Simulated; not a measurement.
Consider SrTe in the rock salt structure (space group Fm-3m, No. 225).

```
SrTe
1.0
    0.00000     3.35951     3.35951
    3.35951     0.00000     3.35951
    3.35951     3.35951     0.00000
Sr Te
1 1
Cartesian
  0.00000   0.00000   0.00000
  3.35951   3.35951   3.35951
```

Cartesian axes are those of the cell as printed.

Calculations: PBE, PAW, 420 eV (spin-orbit coupling left out).

Now apply this change: the cell is scaled by 1.0300 in all directions; the atoms relax in the strained cell.

Task: Predict the stress tensor and what it implies for the stiffness.

Result: Stress of the strained cell less that of the base (GPa, compression positive):
```
  -2.38    0.00    0.00
   0.00   -2.38    0.00
   0.00    0.00   -2.38
```

Then B = −ΔP/(ΔV/V₀) with ΔV/V₀ = 0.0927 gives secant stiffness values (nonlinear terms included at this strain): B ≈ 26 GPa.

As a check, the harmonic strain energy −½ V₀ Δσ:ε is 25 meV/atom; the computed energy rise is 28 meV/atom.

Stability against distortions was not tested.
